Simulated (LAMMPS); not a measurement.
Molecular dynamics of a melt of Cu (fcc) with 90 % of Cu sites Zr, 864 atoms, cooled from 2870 K to 300 K at 1e+14 K/s, at zero pressure.

Model: classical MD, pair style eam/fs, file CuZr_mm.eam.fs (LAMMPS).

Q: Give g(r) against r (Å) as the simulation yields it.

A: State found: glass. The cell holds only 86 Cu atoms, so the Cu-Cu curve is noisy and its jumps from one bin to the next are statistical.
```csv
r (Å),"g(r), Cu-Zr","g(r), Zr-Zr","g(r), Cu-Cu"
2.220,0.000,0.000,0.249
2.260,0.000,0.000,0.241
2.300,0.000,0.000,0.000
2.340,0.012,0.000,0.449
2.380,0.006,0.000,0.651
2.420,0.023,0.000,0.315
2.460,0.146,0.000,0.406
2.500,0.255,0.000,1.57
2.540,0.611,0.008,1.43
2.580,1.06,0.005,1.39
2.620,1.71,0.011,1.52
2.660,2.35,0.033,2.87
2.700,3.31,0.053,1.85
2.740,4.18,0.115,2.05
2.780,4.58,0.230,1.67
2.820,4.89,0.464,0.927
2.860,5.24,0.818,0.826
2.900,4.64,1.32,0.585
2.940,4.22,2.03,0.498
2.980,3.63,2.67,0.346
3.020,3.12,3.37,0.606
3.060,2.41,3.81,0.263
3.100,2.01,3.97,0.192
3.140,1.52,4.05,0.374
3.180,1.12,3.91,0.182
3.220,1.03,3.75,0.178
3.260,0.725,3.49,0.231
3.300,0.711,3.19,0.000
3.340,0.569,2.99,0.220
3.380,0.407,2.62,0.108
3.420,0.372,2.25,0.315
3.460,0.329,1.79,0.257
3.500,0.299,1.43,0.251
3.540,0.290,1.10,0.245
3.580,0.273,0.886,0.336
3.620,0.246,0.664,0.610
3.660,0.254,0.521,0.275
3.700,0.218,0.443,0.539
3.740,0.211,0.395,0.439
3.780,0.247,0.356,0.258
3.820,0.258,0.328,0.632
3.860,0.226,0.289,0.825
3.900,0.261,0.292,0.525
3.940,0.274,0.313,0.950
3.980,0.266,0.341,0.698
4.020,0.277,0.362,0.761
4.060,0.328,0.387,0.783
4.100,0.348,0.399,1.53
4.140,0.402,0.424,1.33
4.180,0.383,0.437,1.76
4.220,0.452,0.468,1.62
4.260,0.511,0.500,1.49
4.300,0.626,0.515,1.79
4.340,0.588,0.523,2.12
4.380,0.637,0.541,2.15
4.420,0.654,0.545,2.23
4.460,0.663,0.581,2.60
4.500,0.762,0.573,2.09
4.540,0.791,0.602,2.65
4.580,0.722,0.560,2.96
4.620,0.907,0.569,2.30
4.660,0.843,0.577,2.07
4.700,0.926,0.600,2.17
4.740,0.972,0.585,2.27
4.780,1.07,0.615,1.96
4.820,1.04,0.608,1.75
4.860,1.11,0.618,1.79
4.900,1.27,0.681,1.38
4.940,1.22,0.704,1.86
4.980,1.24,0.768,1.69
5.020,1.40,0.817,1.49
5.060,1.41,0.872,1.30
5.100,1.41,0.933,1.35
5.140,1.34,0.991,1.23
5.180,1.45,1.05,1.12
5.220,1.34,1.09,1.40
5.260,1.29,1.18,1.22
5.300,1.22,1.22,1.27
5.340,1.25,1.31,1.06
5.380,1.22,1.32,1.12
5.420,1.19,1.42,0.983
5.460,1.19,1.40,1.15
5.500,1.29,1.47,1.40
5.540,1.29,1.46,1.32
5.580,1.44,1.52,1.44
5.620,1.52,1.49,0.914
5.660,1.52,1.45,1.27
5.700,1.46,1.44,1.10
5.740,1.54,1.38,1.03
5.780,1.48,1.36,1.01
5.820,1.38,1.38,1.03
5.860,1.33,1.35,0.913
5.900,1.31,1.34,0.724
5.940,1.19,1.38,0.975
5.980,1.09,1.37,0.670
6.020,0.979,1.40,0.695
6.060,0.948,1.39,0.485
6.100,0.797,1.38,0.578
6.140,0.807,1.38,0.554
6.180,0.738,1.39,0.483
6.220,0.741,1.31,0.492
6.260,0.692,1.24,0.612
6.300,0.662,1.21,0.418
```
